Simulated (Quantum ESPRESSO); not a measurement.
**Several settings converged on Zr (P6_3/mmc, 2 atoms in the cell)**

```yaml
crystal:
  lattice:
    - [1.62308, -2.81125, 0.00000]
    - [1.62308, 2.81125, 0.00000]
    - [0.00000, 0.00000, 5.17575]
  atoms:
    - { symbol: Zr, position: [0.33333, 0.66667, 0.25000] }
    - { symbol: Zr, position: [0.66667, 0.33333, 0.75000] }
```

Base method: PBE, PSlibrary ultrasoft (PBE) pseudopotentials (plane waves; Quantum ESPRESSO).

Base settings: ecutwfc = 55 Ry; ecutrho = 330 Ry; occupations = smearing; smearing = gaussian; degauss = 0.0073499 Ry; potentials = {Zr: Zr.pbe-spn-rrkjus_psl.1.0.0.UPF}; K_POINTS = automatic 6 6 3 0 0 0; conv_thr = 1e-10 Ry; mixing_beta = 0.4.

Core times come from one kind of shared machine, to one figure; runs under 30 s give none.

**Zone-centre phonons against the mesh**

In this ladder: ph.x.tr2_ph = 1e-14; ph.x.fildyn = dyn.G; dynmat.x.fildyn = dyn.G; dynmat.x.asr = crystal.

Frequencies are those of the unrelaxed cell, without the LO-TO term of polar crystals.

Only quantities that move along the ladder and can be compared are tabulated.

| K_POINTS | highest zone-centre frequency (cm⁻¹) | core time / last (rough) |
|---|---|---|
| automatic 3 3 2 0 0 0 | 82.4 | 0.1 |
| automatic 5 5 3 0 0 0 | 167.4 | 0.2 |
| automatic 7 7 4 0 0 0 | 124.8 | 0.2 |
| automatic 9 9 5 0 0 0 | 144.7 | 0.3 |
| automatic 14 14 8 0 0 0 | 146.2 | 1 |

Coarsest K_POINTS that holds the highest zone-centre frequency within 5 cm⁻¹ of the last step, with all finer ones: automatic 9 9 5 0 0 0, at about 0.3 of the last step's time; the step before is off by 21 cm⁻¹.

**The force threshold of a relaxation**

On Zr (P-3m1, 2 atoms in the cell): one atom moved by 0.15 angstrom.

In this ladder: calculation = relax; tprnfor = default; tstress = default.

The mesh stays at the base's, so the ladder's end is converged at best in this setting alone.

Only quantities that move along the ladder and can be compared are tabulated.

| forc_conv_thr | largest force left (eV/Å) | relaxation steps | core time / last (rough) |
|---|---|---|---|
| 0.0078 Ry/bohr | 0.0277 | 5 | 1.0 |
| 0.0019 Ry/bohr | 0.0277 | 5 | 0.4 |
| 0.00078 Ry/bohr | 0.0004 | 6 | 0.5 |
| 0.00019 Ry/bohr | 0.0004 | 6 | 0.7 |
| 3.9e-05 Ry/bohr | 0.0004 | 6 | 1 |

Runs with the same number of steps end at the same force, so the differences between their core times are mostly noise of the shared machine, not a cost of the threshold.

Coarsest forc_conv_thr that holds the largest force left within 0.005 eV/Å of the last step, with all finer ones: 0.00078 Ry/bohr; the step before is off by 0.027 eV/Å.

On the base run: the starting cell has typed, rounded lattice constants, without a prior relaxation at this level. Its lattice was rescaled by up to half a per cent. Without a gap this mesh is coarse (it stands for a supercell whose shortest vector is 16 Å).
